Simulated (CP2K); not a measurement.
CP2K run on TlBr (Pm-3m, 2 atoms in the cell): self-consistent single point.

Level of theory: CP2K with PBEsol, GPW, DZVP-MOLOPT-PBE-GTH basis, GTH-PBE potentials (POTENTIAL_UZH).

```yaml
crystal:
  lattice:
    - [3.99000, 0.00000, 0.00000]
    - [0.00000, 3.99000, 0.00000]
    - [0.00000, 0.00000, 3.99000]
  atoms:
    - { symbol: Tl, position: [0.00000, 0.00000, 0.00000] }
    - { symbol: Br, position: [0.50000, 0.50000, 0.50000] }
```

Reference input (self-consistent single point, DFT PBE, GPW, DZVP-MOLOPT-PBE-GTH basis, GTH-PBE potentials (POTENTIAL_UZH)): CUTOFF = 500 Ry; REL_CUTOFF = 50 Ry; SMEAR/METHOD = FERMI_DIRAC; ELECTRONIC_TEMPERATURE = 232.09 K; KPOINTS/SCHEME = MONKHORST-PACK 8 8 8; GAMMA_CENTERED = T; XC_FUNCTIONAL = PBE; Tl/BASIS_SET = DZVP-MOLOPT-PBE-GTH-q13; Tl/POTENTIAL = GTH-PBE-q13; Br/BASIS_SET = DZVP-MOLOPT-PBE-GTH-q7; Br/POTENTIAL = GTH-PBE-q7; METHOD = GPW. This run's input differs from it in these lines:

```diff
@@ -44,3 +44,6 @@
     &XC
-      &XC_FUNCTIONAL PBE
+      &XC_FUNCTIONAL
+        &PBE
+          PARAMETRIZATION PBESOL
+        &END PBE
       &END XC_FUNCTIONAL
```

The program printed (abridged):

```
 SCF WAVEFUNCTION OPTIMIZATION

  Step     Update method      Time    Convergence         Total energy    Change
     1 NoMix/Diag. 0.20E+00      -     0.29135381       -63.2463389517 -6.32E+01
     2 Broy./Diag. 0.20E+00      -     0.01782907       -63.1530048935  9.33E-02
     3 Broy./Diag. 0.20E+00      -     0.07812289       -63.2421204067 -8.91E-02
     4 Broy./Diag. 0.20E+00      -     0.01146954       -63.3170369083 -7.49E-02
     5 Broy./Diag. 0.20E+00      -     0.01748009       -63.2725599433  4.45E-02
     6 Broy./Diag. 0.20E+00      -     0.00192268       -63.2778554854 -5.30E-03
   [... 4 lines left out ...]
    11 Broy./Diag. 0.20E+00      -     0.00000457       -63.2704600573  6.79E-05
    12 Broy./Diag. 0.20E+00      -     0.00000101       -63.2704136482  4.64E-05
    13 Broy./Diag. 0.20E+00      -     0.00000138       -63.2704181791 -4.53E-06
    14 Broy./Diag. 0.20E+00      -     0.00000005       -63.2704224073 -4.23E-06
  *** SCF run converged in    14 steps ***

  Overlap energy of the core charge distribution:               0.00000000000000
  Self energy of the core charge distribution:               -114.30173387331617
  Core Hamiltonian energy:                                     31.61325984382183
  Hartree energy:                                              28.52314306439841
  Exchange-correlation energy:                                 -9.10509144223832
  Electronic entropic energy:                                  -0.00000000000000
  Fermi energy:                                                 0.13822597770466

  Total energy:                                               -63.27042240733424
  Total energy (extrapolated to T->0):                        -63.27042240733424

                     Mulliken Population Analysis

   [... lines left out ...]

 STRESS| Analytical stress tensor [bar]
 STRESS|                        x                   y                   z
 STRESS|      x       -9.50863888523E+03  -3.34452034124E-04  -3.34453100136E-04
 STRESS|      y       -3.34452034124E-04  -9.50864699594E+03  -3.34451403418E-04
 STRESS|      z       -3.34453100136E-04  -3.34451403418E-04  -9.50862205290E+03
 STRESS| 1/3 Trace                                            -9.50863597802E+03
```

The run converged in 14 iterations. Against the reference run the pressure goes from 1.27 to -0.95 GPa and the gap on the mesh goes from 1.826 to 1.652 eV.

The starting cell has typed, rounded lattice constants, without a prior relaxation at this level. Spin-orbit coupling is off. Values carry the incompleteness of an atom-centred basis. The potentials were made for another functional than the one used.

Cost on one core of a shared machine: roughly 30 s.
